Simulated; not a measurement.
CaO/Ca0.25Cd0.75O rock salt (001) superlattice on CaO (the alloy is one fixed pattern in a 16-atom cell, repeated, and so ordered)

A (001) superlattice of 6 layers of CaO and 6 of Ca0.25Cd0.75O (both in the rock salt type), in-plane lattice that of CaO; the cell holds Ca30O48Cd18 (the alloy is one fixed pattern in a 16-atom cell, repeated, and so ordered). Offsets are the edge of Ca0.25Cd0.75O less that of CaO.

Levels used, each named beside its values: PBE (plane waves to 420 eV, PAW); HSE06 (plane waves to 420 eV, PAW). Geometries and values that name no level are of the first. Spin–orbit coupling is left out; PBE gaps are too small against experiment. Its k-point mesh 5×5×1, Fermi–Dirac width 0.01 eV. HSE06 ran on meshes of its own (6×6×4, 3×3×4); its edges and gaps are taken over the mesh and over extra points off it, mostly where PBE has its edges.

The period is 28.69 Å. The in-plane lattice vector comes out as 6.832 Å and the PBE gap of the superlattice over the mesh and listed points off it is 0.72 eV. The valence offset, Ca0.25Cd0.75O less CaO (PBE) comes out as +0.40 eV and the conduction offset, Ca0.25Cd0.75O less CaO (PBE) is -3.13 eV. The alignment (PBE) is type I (straddling) and the valence offset, Ca0.25Cd0.75O less CaO (HSE06 edges on the PBE line-up) comes out as +0.50 eV. The conduction offset, Ca0.25Cd0.75O less CaO (HSE06 edges on the PBE line-up) comes out as -3.43 eV and the alignment (HSE06 edges on the PBE line-up) comes out as type I (straddling).

```xyz
96
Lattice="6.8324 0.0000 0.0000 0.0000 6.8324 0.0000 0.0000 0.0000 28.6895" Properties=species:S:1:pos:R:3 pbc="T T T"
Ca     0.0010    -0.0010    -0.0263
Ca     0.0028     3.4229    -0.0185
Ca     3.4095    -0.0028    -0.0185
Ca     3.4099     3.4225    -0.0146
O      1.7069     1.7108     0.0239
O      1.7064     5.1260     0.0356
O      5.1202     1.7121    -0.0124
O      5.1216     5.1254     0.0239
Ca     1.7063     1.7086     2.4166
Ca     1.7061     5.1263     2.4189
Ca     5.1236     1.7088     2.4020
Ca     5.1238     5.1261     2.4166
O     -0.0017     0.0017     2.4110
O     -0.0013     3.4172     2.4088
O      3.4152     0.0013     2.4088
O      3.4152     3.4172     2.4110
Ca    -0.0015     0.0015     4.8255
Ca    -0.0014     3.4155     4.8254
Ca     3.4169     0.0014     4.8254
Ca     3.4169     3.4155     4.8259
O      1.7075     1.7082     4.8263
O      1.7075     5.1249     4.8272
O      5.1241     1.7083     4.8253
O      5.1242     5.1249     4.8263
Ca     1.7074     1.7066     7.2413
Ca     1.7075     5.1249     7.2408
Ca     5.1259     1.7065     7.2411
Ca     5.1258     5.1250     7.2413
O      0.0002    -0.0002     7.2410
O      0.0002     3.4155     7.2400
O      3.4168    -0.0002     7.2400
O      3.4169     3.4155     7.2390
Ca     0.0007    -0.0007     9.6652
Ca     0.0005     3.4142     9.6504
Ca     3.4182    -0.0005     9.6504
Ca     3.4184     3.4140     9.6479
O      1.7091     1.7067     9.6581
O      1.7092     5.1232     9.6558
O      5.1261     1.7062     9.6559
O      5.1257     5.1233     9.6581
Ca     1.7150     1.7109    12.0861
Ca     1.7147     5.1177    12.0822
Ca     5.1231     1.7092    12.0949
Ca     5.1215     5.1173    12.0861
O      0.0042    -0.0042    12.0803
O      0.0027     3.4149    12.0437
O      3.4175    -0.0027    12.0437
O      3.4180     3.4144    12.0319
Ca     0.0121    -0.0121    14.5053
Cd     0.0033     3.4134    14.4475
Cd     3.4190    -0.0033    14.4475
Cd     3.4166     3.4158    14.4437
O      1.7077     1.7024    14.4580
O      1.7080     5.1243    14.4456
O      5.1387     1.6936    14.4564
O      5.1300     5.1247    14.4580
Cd     1.7063     1.7216    16.8190
Cd     1.7127     5.1197    16.8122
Ca     5.0942     1.7382    16.8360
Cd     5.1108     5.1261    16.8190
O     -0.0230     0.0230    16.8389
O     -0.0039     3.4263    16.8164
O      3.4061     0.0039    16.8164
O      3.4071     3.4253    16.8134
Ca     0.0236    -0.0236    19.1955
Cd     0.0103     3.4169    19.1920
Cd     3.4155    -0.0103    19.1920
Cd     3.4105     3.4218    19.1945
O      1.7187     1.7101    19.1938
O      1.7177     5.1147    19.1887
O      5.1381     1.6943    19.1959
O      5.1223     5.1137    19.1938
Cd     1.7087     1.7185    21.5675
Cd     1.7135     5.1189    21.5651
Ca     5.1006     1.7318    21.5637
Cd     5.1138     5.1237    21.5675
O     -0.0139     0.0139    21.5629
O      0.0019     3.4270    21.5655
O      3.4054    -0.0019    21.5655
O      3.4064     3.4260    21.5708
Ca     0.0299    -0.0299    23.9231
Cd     0.0134     3.4145    23.9400
Cd     3.4179    -0.0134    23.9400
Cd     3.4116     3.4208    23.9471
O      1.7181     1.7042    23.9426
O      1.7171     5.1153    23.9460
O      5.1476     1.6848    23.9195
O      5.1282     5.1143    23.9426
Cd     1.7052     1.7114    26.3108
Cd     1.7075     5.1249    26.3154
Ca     5.1124     1.7200    26.2530
Cd     5.1210     5.1272    26.3108
O     -0.0150     0.0150    26.3016
O     -0.0060     3.4156    26.3004
O      3.4168     0.0060    26.3004
O      3.4165     3.4159    26.3131
```
